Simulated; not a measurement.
**CuI: thickness series**

The parent structure is CuI in the zinc blende structure (space group F-43m, No. 216; a = 6.079 Å). Axes: x, y, z lie along the cube axes.

Free-standing slabs (2 atom(s) a layer) normal to [110] with 15 Å of vacuum; in-plane cell held at bulk.

All numbers come from PBE (plane waves to 420 eV, PAW, scalar-relativistic without spin-orbit coupling).

Notes on the quantities. excess energy per area of both faces: slab less bulk energy over the cell's area: twice a surface energy. The 3-layer slab relaxed into another structure than the thicker ones: its outer Cu atoms sank inwards until those of the two faces became close neighbours, so its row doesn't show the effect of thickness alone.

```tsv
change	excess energy per area of both faces	shortest interatomic distance	band gap
base	–	263.2 pm	1.10 eV
1 layer	–	239.2 pm	2.36 eV
2 layers	___	___	___
3 layers	0.10 J/m²	257.0 pm	1.13 eV
4 layers	0.16 J/m²	254.3 pm	1.62 eV
5 layers	0.16 J/m²	254.1 pm	1.53 eV
6 layers	0.16 J/m²	254.2 pm	1.47 eV
7 layers	0.16 J/m²	254.2 pm	1.41 eV
```

Problem. Complete the table.

Solution. 
- 2 layers, excess energy per area of both faces: 0.13 J/m²
- 2 layers, shortest interatomic distance: 253.3 pm
- 2 layers, band gap: 1.91 eV

Slab and bulk use different k-meshes, which limits the precision of the excess energy. With I present, leaving out spin-orbit coupling can change the band edges. No phonon test of stability was made. All final runs are without spin polarisation.

The program is a quantum-chemistry and plane-wave code.
